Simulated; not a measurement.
A periodic model of liquid or glassy (it is in mid-quench) Ta₁₈O₁₈N₁₈: The frame is taken from the quench, at a set temperature of 1440 K (mean kinetic temperature of the ramp that ends there 1484 K), run with the CHGNet potential and a short-range wall. O and N atoms were pushed apart under 1.9 Å during the dynamics, to hinder bonds among them. The volume is set by the preparation, not predicted. It is a model cell: composition and starting density were chosen by hand, and all elements were melted together. Levels lie close to the Fermi energy in this frame, and no moments were tried. The stretch lasted under a few ps.

```
CELL_PARAMETERS angstrom
      9.04814     0.00000     0.00000
      0.00000     9.04814     0.00000
      0.00000     0.00000     9.04814
ATOMIC_POSITIONS crystal
  Ta 0.32831 0.21863 0.21662
  Ta 0.30038 0.76603 0.16379
  Ta 0.63797 0.09498 0.09319
  Ta 0.64390 0.34484 0.34572
  Ta 0.15697 0.14104 0.58759
  Ta 0.59252 0.98290 0.70588
  Ta 0.81141 0.01034 0.39624
  Ta 0.28759 0.83679 0.74980
  Ta 0.91423 0.27923 0.12728
  Ta 0.91322 0.02405 0.83501
  Ta 0.94582 0.44544 0.51988
  Ta 0.91540 0.71469 0.09682
  Ta 0.62901 0.67944 0.36174
  Ta 0.43328 0.29594 0.84162
  Ta 0.42883 0.94353 0.43158
  Ta 0.59290 0.66298 0.94779
  Ta 0.97487 0.63751 0.77941
  Ta 0.06865 0.76785 0.39611
  O  0.00909 0.98032 0.50662
  O  0.94114 0.49775 0.10206
  O  0.24748 0.77024 0.55591
  O  0.14892 0.26959 0.11745
  O  0.24466 0.28919 0.72670
  O  0.16685 0.66403 0.81913
  O  0.10040 0.53536 0.41874
  O  0.78966 0.02070 0.64860
  O  0.60645 0.15479 0.44644
  O  0.75855 0.59965 0.86116
  O  0.95044 0.70887 0.59160
  O  0.44182 0.38520 0.29811
  O  0.64083 0.96926 0.92074
  O  0.26012 0.17726 0.39989
  O  0.59578 0.20978 0.74007
  O  0.22265 0.91698 0.29738
  O  0.53363 0.78695 0.72841
  O  0.98322 0.42989 0.73463
  N  0.83932 0.05480 0.19767
  N  0.09279 0.73732 0.16814
  N  0.74686 0.50918 0.46644
  N  0.89975 0.82702 0.91805
  N  0.47434 0.48573 0.92047
  N  0.38266 0.03280 0.63748
  N  0.65729 0.66634 0.15700
  N  0.86569 0.26575 0.35404
  N  0.42817 0.73264 0.35346
  N  0.43425 0.15032 0.00215
  N  0.63281 0.87523 0.48019
  N  0.48813 0.00796 0.24120
  N  0.70861 0.30012 0.11847
  N  0.38173 0.81808 0.97787
  N  0.97579 0.23849 0.49121
  N  0.85884 0.79253 0.33703
  N  0.89231 0.17912 0.94951
  N  0.11470 0.02143 0.75568
```

Level of theory: PBE, scalar-relativistic without spin-orbit coupling (plane waves to 420 eV, PAW). Sampling: the zone centre alone; Fermi-Dirac width 0.1 eV; no spin polarisation. One k-point is coarse where levels lie close to the Fermi energy, as here: forces can move by some tenths of an eV/Å on a denser mesh.

Question: What static pressure (without the ions' kinetic part) does the frame have on this sampling and cutoff?

Answer: 5.26 GPa

Question: Give the DFT forces beside those of the CHGNet potential, and the mean absolute difference of the components.

Answer: 
```json
[
 {"atom": "Ta1", "Fx": "0.76", "Fy": "0.17", "Fz": "-3.98", "Fx CHGNet": "0.57", "Fy CHGNet": "0.20", "Fz CHGNet": "-4.54"},
 {"atom": "Ta2", "Fx": "3.65", "Fy": "1.36", "Fz": "0.47", "Fx CHGNet": "3.48", "Fy CHGNet": "0.31", "Fz CHGNet": "0.39"},
 {"atom": "Ta3", "Fx": "-1.22", "Fy": "-0.79", "Fz": "0.00", "Fx CHGNet": "-1.83", "Fy CHGNet": "-1.35", "Fz CHGNet": "-0.24"},
 {"atom": "Ta4", "Fx": "1.74", "Fy": "-1.50", "Fz": "0.21", "Fx CHGNet": "2.01", "Fy CHGNet": "-1.47", "Fz CHGNet": "0.50"},
 {"atom": "Ta5", "Fx": "0.46", "Fy": "1.63", "Fz": "0.63", "Fx CHGNet": "0.68", "Fy CHGNet": "1.27", "Fz CHGNet": "1.38"},
 {"atom": "Ta6", "Fx": "-0.08", "Fy": "2.84", "Fz": "-0.47", "Fx CHGNet": "0.09", "Fy CHGNet": "2.37", "Fz CHGNet": "-0.35"},
 {"atom": "Ta7", "Fx": "-0.09", "Fy": "-0.42", "Fz": "2.74", "Fx CHGNet": "-0.01", "Fy CHGNet": "-0.46", "Fz CHGNet": "2.97"},
 {"atom": "Ta8", "Fx": "0.61", "Fy": "1.80", "Fz": "1.32", "Fx CHGNet": "0.77", "Fy CHGNet": "1.59", "Fz CHGNet": "1.16"},
 {"atom": "Ta9", "Fx": "3.78", "Fy": "1.72", "Fz": "0.36", "Fx CHGNet": "4.15", "Fy CHGNet": "1.53", "Fz CHGNet": "1.47"},
 {"atom": "Ta10", "Fx": "0.27", "Fy": "-3.66", "Fz": "-3.69", "Fx CHGNet": "0.37", "Fy CHGNet": "-2.77", "Fz CHGNet": "-4.10"},
 {"atom": "Ta11", "Fx": "-0.63", "Fy": "0.45", "Fz": "-0.35", "Fx CHGNet": "-0.26", "Fy CHGNet": "-0.11", "Fz CHGNet": "0.05"},
 {"atom": "Ta12", "Fx": "-7.81", "Fy": "-2.45", "Fz": "1.51", "Fx CHGNet": "-7.08", "Fy CHGNet": "-2.75", "Fz CHGNet": "1.40"},
 {"atom": "Ta13", "Fx": "2.94", "Fy": "1.67", "Fz": "2.14", "Fx CHGNet": "2.71", "Fy CHGNet": "1.09", "Fz CHGNet": "1.72"},
 {"atom": "Ta14", "Fx": "-0.71", "Fy": "-1.47", "Fz": "-0.46", "Fx CHGNet": "-0.65", "Fy CHGNet": "-1.38", "Fz CHGNet": "-0.64"},
 {"atom": "Ta15", "Fx": "-1.09", "Fy": "-0.72", "Fz": "-1.73", "Fx CHGNet": "-0.79", "Fy CHGNet": "-0.70", "Fz CHGNet": "-0.53"},
 {"atom": "Ta16", "Fx": "-4.61", "Fy": "-0.20", "Fz": "-0.25", "Fx CHGNet": "-4.34", "Fy CHGNet": "0.27", "Fz CHGNet": "0.48"},
 {"atom": "Ta17", "Fx": "-3.35", "Fy": "-0.72", "Fz": "0.61", "Fx CHGNet": "-3.30", "Fy CHGNet": "-0.08", "Fz CHGNet": "0.52"},
 {"atom": "Ta18", "Fx": "-0.86", "Fy": "0.63", "Fz": "2.05", "Fx CHGNet": "-0.25", "Fy CHGNet": "0.73", "Fz CHGNet": "1.57"},
 {"atom": "O19", "Fx": "0.77", "Fy": "-2.13", "Fz": "-3.31", "Fx CHGNet": "0.77", "Fy CHGNet": "-1.36", "Fz CHGNet": "-2.39"},
 {"atom": "O20", "Fx": "-0.32", "Fy": "0.68", "Fz": "-0.71", "Fx CHGNet": "-0.40", "Fy CHGNet": "0.70", "Fz CHGNet": "-0.55"},
 {"atom": "O21", "Fx": "-0.46", "Fy": "0.77", "Fz": "0.43", "Fx CHGNet": "-0.32", "Fy CHGNet": "0.51", "Fz CHGNet": "0.41"},
 {"atom": "O22", "Fx": "1.26", "Fy": "-0.43", "Fz": "1.43", "Fx CHGNet": "1.47", "Fy CHGNet": "-0.63", "Fz CHGNet": "1.37"},
 {"atom": "O23", "Fx": "0.78", "Fy": "-0.19", "Fz": "-0.65", "Fx CHGNet": "0.59", "Fy CHGNet": "-0.35", "Fz CHGNet": "-0.60"},
 {"atom": "O24", "Fx": "2.14", "Fy": "0.67", "Fz": "0.48", "Fx CHGNet": "2.27", "Fy CHGNet": "0.60", "Fz CHGNet": "0.70"},
 {"atom": "O25", "Fx": "-0.14", "Fy": "1.47", "Fz": "-0.73", "Fx CHGNet": "0.07", "Fy CHGNet": "1.19", "Fz CHGNet": "-0.71"},
 {"atom": "O26", "Fx": "1.57", "Fy": "0.59", "Fz": "1.25", "Fx CHGNet": "1.52", "Fy CHGNet": "0.59", "Fz CHGNet": "1.19"},
 {"atom": "O27", "Fx": "0.89", "Fy": "1.24", "Fz": "-0.46", "Fx CHGNet": "0.89", "Fy CHGNet": "1.37", "Fz CHGNet": "-0.85"},
 {"atom": "O28", "Fx": "2.41", "Fy": "-0.75", "Fz": "-1.10", "Fx CHGNet": "2.27", "Fy CHGNet": "-0.86", "Fz CHGNet": "-1.23"},
 {"atom": "O29", "Fx": "0.30", "Fy": "-0.60", "Fz": "0.49", "Fx CHGNet": "0.18", "Fy CHGNet": "-0.40", "Fz CHGNet": "0.14"},
 {"atom": "O30", "Fx": "-0.79", "Fy": "-0.59", "Fz": "-1.09", "Fx CHGNet": "-0.73", "Fy CHGNet": "-0.22", "Fz CHGNet": "-0.87"},
 {"atom": "O31", "Fx": "1.24", "Fy": "-0.53", "Fz": "-0.91", "Fx CHGNet": "1.28", "Fy CHGNet": "-0.26", "Fz CHGNet": "-0.63"},
 {"atom": "O32", "Fx": "0.08", "Fy": "-1.11", "Fz": "1.39", "Fx CHGNet": "-0.19", "Fy CHGNet": "-0.80", "Fz CHGNet": "1.42"},
 {"atom": "O33", "Fx": "-0.96", "Fy": "0.89", "Fz": "1.03", "Fx CHGNet": "-0.73", "Fy CHGNet": "0.77", "Fz CHGNet": "0.76"},
 {"atom": "O34", "Fx": "-0.26", "Fy": "0.49", "Fz": "0.65", "Fx CHGNet": "-0.32", "Fy CHGNet": "0.70", "Fz CHGNet": "0.96"},
 {"atom": "O35", "Fx": "-2.12", "Fy": "-2.47", "Fz": "1.59", "Fx CHGNet": "-1.90", "Fy CHGNet": "-2.56", "Fz CHGNet": "1.38"},
 {"atom": "O36", "Fx": "-0.61", "Fy": "0.91", "Fz": "-1.11", "Fx CHGNet": "-0.65", "Fy CHGNet": "0.73", "Fz CHGNet": "-0.55"},
 {"atom": "N37", "Fx": "-1.04", "Fy": "-1.09", "Fz": "-1.19", "Fx CHGNet": "-0.07", "Fy CHGNet": "-0.25", "Fz CHGNet": "-1.22"},
 {"atom": "N38", "Fx": "4.87", "Fy": "-0.78", "Fz": "1.34", "Fx CHGNet": "3.47", "Fy CHGNet": "-0.27", "Fz CHGNet": "1.10"},
 {"atom": "N39", "Fx": "-2.94", "Fy": "0.29", "Fz": "-0.93", "Fx CHGNet": "-2.02", "Fy CHGNet": "-0.54", "Fz CHGNet": "-0.90"},
 {"atom": "N40", "Fx": "1.45", "Fy": "-0.37", "Fz": "0.15", "Fx CHGNet": "1.35", "Fy CHGNet": "-0.91", "Fz CHGNet": "-0.40"},
 {"atom": "N41", "Fx": "0.69", "Fy": "1.72", "Fz": "0.35", "Fx CHGNet": "0.70", "Fy CHGNet": "1.23", "Fz CHGNet": "0.28"},
 {"atom": "N42", "Fx": "-0.26", "Fy": "-1.49", "Fz": "0.52", "Fx CHGNet": "-0.69", "Fy CHGNet": "-1.25", "Fz CHGNet": "0.14"},
 {"atom": "N43", "Fx": "0.84", "Fy": "-0.23", "Fz": "-2.44", "Fx CHGNet": "0.87", "Fy CHGNet": "0.12", "Fz CHGNet": "-2.45"},
 {"atom": "N44", "Fx": "2.42", "Fy": "-0.35", "Fz": "2.86", "Fx CHGNet": "1.38", "Fy CHGNet": "0.01", "Fz CHGNet": "2.23"},
 {"atom": "N45", "Fx": "-1.68", "Fy": "-1.69", "Fz": "-1.11", "Fx CHGNet": "-1.87", "Fy CHGNet": "-0.95", "Fz CHGNet": "-1.36"},
 {"atom": "N46", "Fx": "-0.98", "Fy": "2.59", "Fz": "0.80", "Fx CHGNet": "-1.04", "Fy CHGNet": "2.68", "Fz CHGNet": "1.18"},
 {"atom": "N47", "Fx": "0.00", "Fy": "0.55", "Fz": "0.04", "Fx CHGNet": "0.13", "Fy CHGNet": "0.55", "Fz CHGNet": "0.03"},
 {"atom": "N48", "Fx": "0.28", "Fy": "2.15", "Fz": "-2.18", "Fx CHGNet": "0.24", "Fy CHGNet": "2.16", "Fz CHGNet": "-2.15"},
 {"atom": "N49", "Fx": "-4.23", "Fy": "1.69", "Fz": "2.51", "Fx CHGNet": "-4.73", "Fy CHGNet": "1.53", "Fz CHGNet": "2.06"},
 {"atom": "N50", "Fx": "-0.71", "Fy": "-0.85", "Fz": "-0.96", "Fx CHGNet": "-0.34", "Fy CHGNet": "-0.92", "Fz CHGNet": "-1.14"},
 {"atom": "N51", "Fx": "-0.23", "Fy": "0.42", "Fz": "0.00", "Fx CHGNet": "-0.88", "Fy CHGNet": "0.12", "Fz CHGNet": "-1.19"},
 {"atom": "N52", "Fx": "1.01", "Fy": "-0.78", "Fz": "-1.73", "Fx CHGNet": "0.78", "Fy CHGNet": "-0.63", "Fz CHGNet": "-1.39"},
 {"atom": "N53", "Fx": "-0.04", "Fy": "1.95", "Fz": "-0.02", "Fx CHGNet": "-0.39", "Fy CHGNet": "1.82", "Fz CHGNet": "-0.06"},
 {"atom": "N54", "Fx": "1.00", "Fy": "-3.02", "Fz": "2.20", "Fx CHGNet": "0.74", "Fy CHGNet": "-2.51", "Fz CHGNet": "2.09"}
]
```
(forces in eV/Å)
Mean absolute difference 0.298 eV/Å against an r.m.s. DFT component of 1.69 eV/Å.
